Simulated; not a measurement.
O on monolayer 1H MoS2, one in a 1x1 cell, energies for each (8.8 Å²). Energies are against ½ O2(g), without zero-point or thermal terms; each row is named by its start.

Host crystal: monolayer 1H MoS2, with a band gap (PBE, scalar-relativistic without spin-orbit coupling).

All values below come from PBE (plane waves to 420 eV, PAW).

### Question
Which site binds most strongly?
A) bridge S-S (span 3.2 Å)
B) over Mo at depth 1.6 Å
C) top S

### Answer
C, top S. Adsorption energies: top S -0.29 eV; bridge S-S (span 3.2 Å) 1.85 eV; over Mo at depth 1.6 Å 2.50 eV.
